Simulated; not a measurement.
## HfN: thickness series

The reference is HfN in the rock salt structure (space group Fm-3m, No. 225; a = 4.548 Å). Axes: x, y, z lie along the cube axes.

Free-standing slabs (2 atom(s) a layer) normal to the z axis with 15 Å of vacuum; in-plane cell held at bulk.

Computed with PBE/PAW, without spin-orbit coupling, earlier PAW set.

Notes on the quantities. excess energy per area of both faces: slab less bulk energy over the cell's area: twice a surface energy; uncertain by up to 0.2 J/m²; layer's space group: with vacuum.

| variant | excess energy per area of both faces | layer's space group | thickness between the outermost nuclei | shortest interatomic distance |
|---|---|---|---|---|
| base | – | – | – | 2.274 Å |
| 1 layer | – | P4/mmm (No. 123) | – | 2.274 Å |
| 2 layers | 2.9 J/m² | P4/nmm (No. 129) | 2.35 Å | 2.240 Å |
| 3 layers | … | P4/mmm (No. 123) | 4.74 Å | … |
| 4 layers | 3.0 J/m² | P4/nmm (No. 129) | 6.91 Å | 2.126 Å |
| 5 layers | 2.9 J/m² | P4/mmm (No. 123) | 9.26 Å | 2.164 Å |
| 7 layers | 2.9 J/m² | P4/mmm (No. 123) | 13.79 Å | 2.151 Å |

Fill in the withheld entries from the trend.


- 3 layers, excess energy per area of both faces: 2.8 J/m²
- 3 layers, shortest interatomic distance: 2.140 Å

Slab and bulk use different k-meshes, which limits the precision of the excess energy. Whether these cells are dynamically stable was not tested. The final runs are not spin-polarised. An odd electron count without spin: HfN.
